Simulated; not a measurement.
An input for hypothetical fluorite-type TeO2, not a known phase of the compound, with the cell compressed along y and held fixed while the atoms may relax (r2SCAN, PAW, 500 eV (no spin-orbit coupling)):

Input:
```yaml
crystal:
  lattice:
    - [0, 2.6193273194, 2.6676110799]
    - [2.6676110799, 0, 2.6676110799]
    - [2.6676110799, 2.6193273194, 0]
  atoms:
    - { symbol: Te, position: [0, 0, 0] }
    - { symbol: O, position: [0.25, 0.25, 0.25] }
    - { symbol: O, position: [0.75, 0.75, 0.75] }
basis: { ecutwfc: 500, ecutrho_ratio: 4, xc_grid: 4, fft_grid_basis: typed }
kpoints: { mp_grid: { grid: [11, 11, 11] } }
hamiltonian:
  xc: r2scan
  dispersion: none
  pseudopotentials: { kind: paw }
scf: { occupations: { method: fermi_dirac, width: 0.05 }, convergence: { dr2_threshold: 0.0000000003 } }
relax: { f_tol: 0.005, max_steps: 50 }
output: { forces: true, stress: true }
checkpoint: { write: state.ck, write_every: 1000 }
```

**Question.** Which set-up lines will the program print for symmetry, k-points, plane waves at Γ and bands?

**Answer.** Space group I4/mmm (ITA 139) with 16 operations, k-points 126 of 1331, 941 plane waves at Γ, 18 bands.

**Question.** And the final pressure?

**Answer.** 3.45 GPa (compression positive).

Relaxations can't break the symmetry they start with, and stability was not tested.
